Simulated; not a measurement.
A set of related cells and their work function (top / bottom face where they differ).

Cell A: a slab of Ru (hcp, P6₃/mmc) cut along (0001), 14 atoms, hexagonal cell of 2.72 Å (6.4 Å²), symmetry P-3m1, 27.8 Å thick under 16 Å of vacuum, in-plane vectors held at the crystal's; planes from bottom to top: Ru × 14; all atoms within 0.5 Å of the crystal's sites, so no reconstruction; spin state with PBE: run without spin, k-point mesh 20×20×1.
```xyz
14
Lattice="2.7219 0.0000 0.0000 1.3610 2.3573 0.0000 0.0000 0.0000 44.0203" Properties=species:S:1:pos:R:3 pbc="T T T"
Ru     2.7219     1.5715     8.1269
Ru     0.0000     0.0000    10.1899
Ru     2.7219     1.5715    12.3413
Ru     0.0000     0.0000    14.4988
Ru     2.7219     1.5715    16.6447
Ru     0.0000     0.0000    18.7871
Ru     2.7219     1.5715    20.9362
Ru     0.0000     0.0000    23.0841
Ru     2.7219     1.5715    25.2332
Ru     0.0000     0.0000    27.3756
Ru     2.7219     1.5715    29.5215
Ru     0.0000     0.0000    31.6790
Ru     2.7219     1.5715    33.8304
Ru     0.0000     0.0000    35.8934
```

Cell B: a slab of Ru (hcp, P6₃/mmc) cut along (1 0 -1 0), 10 atoms, rectangular cell of 2.72 × 4.29 Å (11.7 Å²), symmetry Pmmn, 10.0 Å thick under 16 Å of vacuum, in-plane vectors held at the crystal's; planes from bottom to top: Ru × 10; all atoms within 0.5 Å of the crystal's sites, so no reconstruction; spin state with PBE: run without spin, k-point mesh 17×11×1.
```
CELL_PARAMETERS angstrom
      2.72194     0.00000     0.00000
      0.00000     4.29392     0.00000
      0.00000     0.00000    26.21482
ATOMIC_POSITIONS crystal
  Ru 0.00000 0.25000 0.30947
  Ru 0.50000 0.75000 0.33549
  Ru 0.50000 0.25000 0.39491
  Ru 0.00000 0.75000 0.42443
  Ru 0.00000 0.25000 0.48532
  Ru 0.50000 0.75000 0.51468
  Ru 0.50000 0.25000 0.57557
  Ru 0.00000 0.75000 0.60509
  Ru 0.00000 0.25000 0.66451
  Ru 0.50000 0.75000 0.69053
```

Computed with an electronic-structure code (plane waves, PAW), the program's default PAW set, cutoff 420 eV, 500 eV for r2SCAN. The structures are at rest with PBE, within the held lattices; other levels are single points on them. Neutral cells; Fermi-Dirac smearing of at most 0.10 eV in the solids, energies taken to zero width. The lattices are those relaxed with PBE, so at other levels the solids can be strained, which adds to the spread. The structures are the rest points that the relaxations reached, not proven lowest. Values are for these cell sizes. Spin-orbit coupling is left out. A dispersion term ran beside these levels; it doesn't touch the electrons. Vacuum level less Fermi level; the slabs are metallic.

Task: What does PBE give for the work function (top / bottom face where they differ) of each cell (eV)?

Result: 
```csv
system,PBE
A,4.99
B,4.79
```

With PBE the top face's value of A exceeds that of B by 0.2 eV.

Task: And at the other levels?

Result: 
```tsv
system	r2SCAN
A	4.99
B	4.78
```

With r2SCAN the top face's value of A exceeds that of B by 0.21 eV.

The program is a quantum-chemistry and plane-wave code.
